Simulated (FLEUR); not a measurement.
FLEUR run on CdO (Fm-3m, 2 atoms in the cell): self-consistent single point.

Level of theory: FLEUR with RPBE, all-electron FLAPW (FLEUR), scalar-relativistic valence.

```yaml
crystal:
  lattice:
    - [0.00000, 2.36099, 2.36099]
    - [2.36099, 0.00000, 2.36099]
    - [2.36099, 2.36099, 0.00000]
  atoms:
    - { symbol: Cd, position: [0.00000, 0.00000, 0.00000] }
    - { symbol: O, position: [0.50000, 0.50000, 0.50000] }
```

Reference input (self-consistent single point, DFT, LDA (Vosko-Wilk-Nusair), all-electron FLAPW (FLEUR), scalar-relativistic valence): Kmax = 4 1/bohr; GmaxXC = 16 1/bohr; xcFunctional = vwn; jspins = 1; l_soc = F; mode = hist; fermiSmearingEnergy = 0.00183747 Htr; mesh (inpgen div1-3) = 12 12 12; inpgen gamma flag = true; Gmax = 16 1/bohr; numbands = 0; maxIterBroyd = 15. This run's input differs from it in these lines:

```diff
@@ -14,3 +14,3 @@
 &comp jspins=1 /
-&exco xctyp='vwn' /
+&exco xctyp='Rpbe' /
 &kpt div1=12 div2=12 div3=12 gamma=t /
@@ -27,3 +27,3 @@
       <coreElectrons ctail="T" frcor="F" kcrel="0" coretail_lmax="0"/>
-      <xcFunctional name="vwn" relativisticCorrections="F"/>
+      <xcFunctional name="Rpbe" relativisticCorrections="F"/>
       <magnetism jspins="1"/>
```

Log, with long lists cut:

```
 Iteration:     1   Distance:      22.26867702 me/bohr^3
 Iteration:     2   Distance:      18.70129431 me/bohr^3
 Iteration:     3   Distance:       7.84440808 me/bohr^3
 Iteration:     4   Distance:       6.80136185 me/bohr^3
 Iteration:     5   Distance:       1.84457621 me/bohr^3
   [... 6 lines left out ...]
 Iteration:    12   Distance:       0.00156315 me/bohr^3
 Iteration:    13   Distance:       0.00012375 me/bohr^3
 Iteration:    14   Distance:       0.00020987 me/bohr^3
 Iteration:    15   Distance:       0.00000918 me/bohr^3
 Run finished successfully
 Stop message:
   Structural relaxation: Done

[file out, last iteration]
             iter=     16
[...]
          total density-effective poten   -9.3337294827E+03
          total charge density-energy d   -1.6376501033E+02
 Updated energy parameters for spin:           1
[...]
 fermi energy and band-weighting factors:
    0.884976    0.928621    0.928621

[...]
FERMIE:
          first approx. to ef    (T=0)  :   0.253822 htr   (energy of the highest occ. eigenvalue)
          number of occ. states  (T=0)  :        865
          first approx. to seigv (T=0)  : -11.613548 htr
          sum of weights of occ. states :  12.000579
          sum of semicore charge        :   0.000000 e
FERHIS:  Fermi-Energy by histogram:
          bandgap                     :   0.017729 htr
   [... lines left out ...]
          charge neutrality (T=0)     :   0.001157    (zero if the highest occ. eigenvalue is "entirely" occupied)
     EF_NEWTON:  Adjust Fermi-Energy by Newton-Method.
 Direct bandgap for spin            1 :    6.2219629393677700E-002  Htr
 ---->    free energy=                     -5671.6320205499 htr
   [... lines left out ...]
      extrapolation for T->0
 ---->    total electron energy=           -5671.6320142711 htr
 ***** TOTAL FORCES ON ATOMS *****
 TOTAL FORCE FOR ATOM TYPE=  1  X=  0.000   Y=  0.000   Z=  0.000
                       FX_TOT= 0.000000 FY_TOT= 0.000000 FZ_TOT= 0.000000
 TOTAL FORCE FOR ATOM TYPE=  2  X=  4.462   Y=  4.462   Z=  4.462
                       FX_TOT= 0.000000 FY_TOT= 0.000000 FZ_TOT= 0.000000
 Structural relaxation: Done
```

The run converged in 15 iterations. FLEUR gives forces in its relaxation mode, with a further iteration, so its stop message speaks of a relaxation. 

The starting cell comes from a database of computed structures (which also holds hypothetical and non-ambient phases and stackings), without a prior relaxation at this level. Values depend on the basis (sphere radii, cutoffs, local orbitals), which need not be converged. No gap is read from this output. The log's line on a gap gives a spacing of levels on this mesh, which the program prints for metals too.

Cost on one core of a shared machine: roughly 60 s.
